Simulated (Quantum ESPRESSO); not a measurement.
Worked example: self-consistent single point of KMgF3 (Pm-3m, 5 atoms in the cell) in Quantum ESPRESSO

Method: PBEsol, PseudoDojo standard norm-conserving (PBESOL) pseudopotentials (plane waves; Quantum ESPRESSO 7.5).

Input as run:

```fortran
&control
    calculation = 'scf'
    outdir = './out'
    pseudo_dir = './'
    tprnfor = .true.
    tstress = .true.
/
&system
    ibrav = 1
    celldm(1) = 7.4934084807
    nat = 5
    ntyp = 3
    ecutwfc = 85
    occupations = 'fixed'
    nbnd = 24
/
&electrons
    conv_thr = 1.0d-8
    mixing_beta = 0.7
/
ATOMIC_SPECIES
K     39.0983  K.upf
Mg    24.3050  Mg.upf
F     18.9984  F.upf
ATOMIC_POSITIONS crystal
K     0.5000000000    0.5000000000    0.5000000000
Mg    0.0000000000    0.0000000000    0.0000000000
F     0.0000000000    0.5000000000    0.0000000000
F     0.5000000000    0.0000000000    0.0000000000
F     0.0000000000    0.0000000000    0.5000000000
K_POINTS automatic
4 4 4  0 0 0
```

Log, with long lists cut:

```
     G-vector sticks info
     --------------------
     sticks:   dense  smooth     PW     G-vecs:    dense   smooth      PW
     Sum        1513    1513    437                44395    44395    6979

     bravais-lattice index     =            1
     lattice parameter (alat)  =       7.4934  a.u.
     unit-cell volume          =     420.7637 (a.u.)^3
     number of atoms/cell      =            5
     number of atomic types    =            3
     number of electrons       =        40.00
     number of Kohn-Sham states=           24
     kinetic-energy cutoff     =      85.0000  Ry
     charge density cutoff     =     340.0000  Ry
     scf convergence threshold =      1.0E-08
     mixing beta               =       0.7000
     number of iterations used =            8  plain     mixing
     Exchange-correlation= PBESOL
                           (   1   4  10   8   0   0   0)

     crystal axes: (cart. coord. in units of alat)
               a(1) = (   1.000000   0.000000   0.000000 )
               a(2) = (   0.000000   1.000000   0.000000 )
               a(3) = (   0.000000   0.000000   1.000000 )

     reciprocal axes: (cart. coord. in units 2 pi/alat)
               b(1) = (  1.000000  0.000000  0.000000 )
               b(2) = (  0.000000  1.000000  0.000000 )
               b(3) = (  0.000000  0.000000  1.000000 )

     ./K.upf
     Pseudo is Norm-conserving + core correction, Zval =  9.0
     Using radial grid of 2250 points,  6 beta functions with:

     ./Mg.upf
     Pseudo is Norm-conserving, Zval = 10.0
     Using radial grid of 1510 points,  4 beta functions with:

     ./F.upf
     Pseudo is Norm-conserving + core correction, Zval =  7.0
     Using radial grid of  832 points,  5 beta functions with:

     atomic species   valence    mass     pseudopotential
     K                 9.00    39.09830     K ( 1.00)
     Mg               10.00    24.30500     Mg( 1.00)
     F                 7.00    18.99840     F ( 1.00)

     48 Sym. Ops., with inversion, found

   Cartesian axes

     site n.     atom                  positions (alat units)
         1        K      tau(   1) = (   0.5000000   0.5000000   0.5000000  )
         2        Mg     tau(   2) = (   0.0000000   0.0000000   0.0000000  )
         3        F      tau(   3) = (   0.0000000   0.5000000   0.0000000  )
         4        F      tau(   4) = (   0.5000000   0.0000000   0.0000000  )
         5        F      tau(   5) = (   0.0000000   0.0000000   0.5000000  )

     number of k points=    10
                       cart. coord. in units 2pi/alat
        k(    1) = (   0.0000000   0.0000000   0.0000000), wk =   0.0312500
        k(    2) = (   0.0000000   0.0000000   0.2500000), wk =   0.1875000
        k(    3) = (   0.0000000   0.0000000  -0.5000000), wk =   0.0937500
   [... 7 lines left out ...]

     Dense  grid:    44395 G-vectors     FFT dimensions: (  45,  45,  45)

     Initial potential from superposition of free atoms

     starting charge      39.9802, renormalised to      40.0000

     Self-consistent Calculation

     iteration #  1     ecut=    85.00 Ry     beta= 0.70
     Davidson diagonalization with overlap
     ethr =  1.00E-02,  avg # of iterations =  5.9

     total energy              =    -326.46612459 Ry
     estimated scf accuracy    <       0.44771746 Ry

     iteration #  2     ecut=    85.00 Ry     beta= 0.70
     Davidson diagonalization with overlap
     ethr =  1.12E-03,  avg # of iterations =  4.3

     total energy              =    -326.59811226 Ry
     estimated scf accuracy    <       0.29901112 Ry

     iteration #  3     ecut=    85.00 Ry     beta= 0.70
     Davidson diagonalization with overlap
     ethr =  7.48E-04,  avg # of iterations =  2.5

     total energy              =    -326.65700409 Ry
     estimated scf accuracy    <       0.00188400 Ry

   [... 3 blocks of this kind left out ...]

     iteration #  7     ecut=    85.00 Ry     beta= 0.70
     Davidson diagonalization with overlap
     ethr =  9.39E-09,  avg # of iterations =  1.9

     total energy              =    -326.65743325 Ry
     estimated scf accuracy    <       0.00000085 Ry

     iteration #  8     ecut=    85.00 Ry     beta= 0.70
     Davidson diagonalization with overlap
     ethr =  2.13E-09,  avg # of iterations =  2.0

     End of self-consistent calculation

          k = 0.0000 0.0000 0.0000 (  5497 PWs)   bands (ev):

   -67.4343 -34.4120 -34.4120 -34.4120 -22.4972 -17.0559 -16.3670 -16.3670
    -6.0643  -6.0643  -6.0643   0.4571   0.4571   0.4571   2.2803   2.2803
     2.2803   2.5976   2.5976   2.5976  10.2068  12.9226  12.9226  15.1126

          k = 0.0000 0.0000 0.2500 (  5558 PWs)   bands (ev):

   -67.4342 -34.4159 -34.4119 -34.4119 -22.4808 -16.9879 -16.4410 -16.3623
    -6.0533  -6.0331  -6.0331   0.5140   0.5186   0.5186   2.0600   2.1468
     2.1622   2.1622   2.4874   2.4874  11.2367  13.4341  13.5095  15.4108

   [... 8 blocks of this kind left out ...]

     highest occupied, lowest unoccupied level (ev):     2.9253   10.2068

!    total energy              =    -326.65743345 Ry
     estimated scf accuracy    <          3.0E-09 Ry

     The total energy is the sum of the following terms:
     one-electron contribution =    -162.03906771 Ry
     hartree contribution      =      97.66422103 Ry
     xc contribution           =     -61.20879118 Ry
     ewald contribution        =    -201.07379559 Ry

     convergence has been achieved in   8 iterations

     Forces acting on atoms (cartesian axes, Ry/au):

     atom    1 type  1   force =     0.00000000    0.00000000    0.00000000
   [... zero for the other atoms too ...]

     Total force =     0.000000     Total SCF correction =     0.000000

          total   stress  (Ry/bohr**3)                   (kbar)     P=       13.29
   0.00009031   0.00000000   0.00000000           13.29        0.00        0.00
   0.00000000   0.00009031   0.00000000            0.00       13.29        0.00
   0.00000000   0.00000000   0.00009031            0.00        0.00       13.29

   JOB DONE.
```

The run converged in 8 iterations.

The starting cell comes from a database of computed structures (which also holds hypothetical and non-ambient phases and stackings), without a prior relaxation at this level. Its lattice was rescaled by a random factor within 2.5 % of one.
